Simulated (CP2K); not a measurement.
**Several settings converged on CdSe (R3m, 2 atoms in the cell)**

```
CELL_PARAMETERS angstrom
      4.29939     0.00000     0.00000
      2.14969     3.72338     0.00000
      2.14969     1.24113     3.51043
ATOMIC_POSITIONS crystal
  Cd 0.00475 0.00475 0.00475
  Se 0.25000 0.25000 0.25000
```

Base method: LDA (Pade form), GPW, DZVP-MOLOPT-SR-GTH basis, GTH-PADE potentials (GTH_POTENTIALS) (CP2K 2026.2).

Base settings: CUTOFF = 500 Ry; REL_CUTOFF = 40 Ry; SMEAR/METHOD = FERMI_DIRAC; ELECTRONIC_TEMPERATURE = 116.05 K; KPOINTS/SCHEME = MONKHORST-PACK 3 3 3; XC_FUNCTIONAL = PADE; Cd/BASIS_SET = DZVP-MOLOPT-SR-GTH-q12; Cd/POTENTIAL = GTH-PADE-q12; Se/BASIS_SET = DZVP-MOLOPT-SR-GTH-q6; Se/POTENTIAL = GTH-PADE-q6.

**The setting basis**

Level: DFT LDA (Pade form), GPW, TZV2P-MOLOPT-SR-GTH basis, GTH-PADE potentials (GTH_POTENTIALS).

Moved along: Cd/BASIS_SET, Se/BASIS_SET.

The second cell is the first with its lattice scaled by 0.98.

The mesh stays at the base's, so the ladder's end is converged at best in this setting alone.

The sets are ordered by size and need not be nested.

Only quantities that move along the ladder and can be compared are tabulated; the gap is left out on so coarse a mesh.

```tsv
basis (functions)	free energy less the last step's (meV/atom)	energy of the compressed cell less the first (meV/atom)	pressure (GPa)	largest difference of a force vector from the last step's (eV/Å)
SZV-MOLOPT-SR-GTH-q12; SZV-MOLOPT-SR-GTH-q6 (13)	306.22	48.26	2.56	0.114
DZVP-MOLOPT-SR-GTH-q12; DZVP-MOLOPT-SR-GTH-q6 (38)	75.46	16.44	-0.17	0.004
TZVP-MOLOPT-SR-GTH-q12; TZVP-MOLOPT-SR-GTH-q6 (51)	5.94	15.08	-0.31	0.000
TZV2P-MOLOPT-SR-GTH-q12; TZV2P-MOLOPT-SR-GTH-q6 (63)	0.00	14.91	-0.32	0.000
```

Coarsest basis (functions) that holds the free energy within 5 meV/atom: not settled: the last two steps still differ by 5.9 meV/atom, over half the tolerance, so the ladder does not show it.

Coarsest basis (functions) that holds the energy of the compressed cell less the first within 2 meV/atom of the last step, with all finer ones: DZVP-MOLOPT-SR-GTH-q12; DZVP-MOLOPT-SR-GTH-q6 (38); the step before is off by 33 meV/atom.

Coarsest basis (functions) that holds the forces within 0.02 eV/Å of the last step, with all finer ones: DZVP-MOLOPT-SR-GTH-q12; DZVP-MOLOPT-SR-GTH-q6 (38); the step before is off by 0.11 eV/Å.

**The setting rel cutoff**

The second cell is the first with its lattice scaled by 0.98.

The mesh stays at the base's, so the ladder's end is converged at best in this setting alone.

Only quantities that move along the ladder and can be compared are tabulated; the gap is left out on so coarse a mesh.

| REL_CUTOFF | free energy less the last step's (meV/atom) | energy of the compressed cell less the first (meV/atom) | pressure (GPa) | largest difference of a force vector from the last step's (eV/Å) |
|---|---|---|---|---|
| 10 Ry | -81.99 | 27.23 | 0.97 | 0.047 |
| 20 Ry | -3.30 | 17.09 | -0.10 | 0.021 |
| 30 Ry | -0.15 | 16.49 | -0.16 | 0.000 |
| 100 Ry | 0.00 | 16.44 | -0.17 | 0.000 |

Coarsest REL_CUTOFF that holds the energy of the compressed cell less the first within 1 meV/atom of the last step, with all finer ones: 20 Ry; the step before is off by 11 meV/atom.

Coarsest REL_CUTOFF that holds the pressure within 0.2 GPa of the last step, with all finer ones: 20 Ry; the step before is off by 1.1 GPa.

Coarsest REL_CUTOFF that holds the free energy within 0.5 meV/atom of the last step, with all finer ones: 30 Ry; the step before is off by 3.3 meV/atom.

The energy difference between the two cells stays within 1 meV/atom of the last step's from 20 Ry on, the total only from 30 Ry on: much of the error is common to both cells and cancels.

On the base run: the starting cell has typed, rounded lattice constants, without a prior relaxation at this level. Its lattice was rescaled by up to half a per cent. One atom was moved a little off its site on purpose. Values carry the incompleteness of an atom-centred basis.

Left out of this page: 3 runs of the series outside the window shown, repeating another row's setting, or not comparable.
